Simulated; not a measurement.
Al on the 1x1 (111) surface of fcc Al, one in a 2x2 cell, energies for each (28.3 Å²). Energies are against an atom of fcc Al, without zero-point or thermal terms; each row is named by its start.

Method: PBE (plane waves to 420 eV, PAW).

Slab: 17 atoms, 7.0 Å thick at the start under the adsorbate (thin: gaps and levels are the slab's own); k 6x6x1, smearing 0.1 eV, dipole-corrected; 8 atoms held, the rest relaxed; each run with such symmetry as its start has; no spin, no spin-orbit, no U, no dispersion correction.

A negative adsorption energy means that the adsorbate is more stable on the surface than in its reference. Starts that drift may end in the same place. Heights count from the host atoms within 0.3 Å of the top one.

| starting site | E_ads (eV) | height (Å) | nearest host atom (Å) | bonded to | Δ work function (eV) | lateral drift (Å) |
|---|---|---|---|---|---|---|
| top Al | ? | 2.08 | Al 2.54 | Al | 0.00 | 0.0 |
| hollow Al-Al-Al over Al at depth 2.3 Å | 0.82 | 2.03 | Al 2.67 | 3 Al | 0.06 | 0.0 |
| hollow Al-Al-Al over Al at depth 4.6 Å | 0.86 | 2.06 | Al 2.68 | 3 Al | 0.11 | 0.0 |
| bridge Al-Al (span 2.9 Å) | 0.82 | 2.03 | Al 2.67 | 3 Al | 0.06 | 0.8 |

Task: Some entries are withheld; supply them.

Result: 
- top Al, E_ads (eV): 1.34
